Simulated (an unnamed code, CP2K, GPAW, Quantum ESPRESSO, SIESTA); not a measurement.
**Code comparison for GeTe (R3m, 2 atoms in the cell)**

Relaxation of cell and atoms.

```
CELL_PARAMETERS angstrom
      2.06852     1.19426     3.63341
     -2.06852     1.19426     3.63341
      0.00000    -2.38853     3.63341
ATOMIC_POSITIONS crystal
  Ge 0.99223 0.99223 0.99223
  Te 0.52878 0.52878 0.52878
```

Shared settings, as the unnamed code writes them: kpoints.mp_grid.grid = 8 8 8; scf.occupations.method = fixed. Potentials and cutoffs stand in the table.

```
code                                                                                                                                model  final volume (Å³/atom)  gap on the mesh (eV)       cutoff
----------------  -----------------------------------------------------------------------------------------------------------------------  ----------------------  --------------------  -----------
Quantum ESPRESSO                                                                        PBE, SSSP 1.1.2 efficiency (PBE) pseudopotentials                   28.17                 0.565        50 Ry
SIESTA            GGA PBE, numerical atomic orbitals DZP, PseudoDojo PBE standard norm-conserving potentials (rewritten from UPF to PSML)                   27.82                 0.588  grid 350 Ry
GPAW                                                                                         PBE, GPAW PAW datasets PBE (gpaw-data 1.0.1)                   27.96                 0.596       600 eV
CP2K                                                              PBE, GPW, DZVP-MOLOPT-SR-GTH basis, GTH-PBE potentials (GTH_POTENTIALS)                   28.72                 0.652  grid 400 Ry
unnamed                                                                                                            PBE, default PAW files                   28.25                 0.599      default
```

Gaps are read on the mesh.

On the unnamed code's run: spin-orbit coupling is off.

The spread over the programs that give each value: final volume within 0.90 Å³/atom; gap on the mesh within 0.087 eV.

SIESTA and CP2K use small atom-centred bases, whose incompleteness enters pressures, forces and empty levels differently from a plane-wave cutoff. The programs treat the finite-basis stress differently while the cell relaxes: the unnamed code adds an estimate of it.

The starting cell comes from a database of computed structures (which also holds hypothetical and non-ambient phases and stackings), without a prior relaxation at this level. Its lattice was rescaled by a random factor within 2.5 % of one.

Keys are those of the unnamed code.
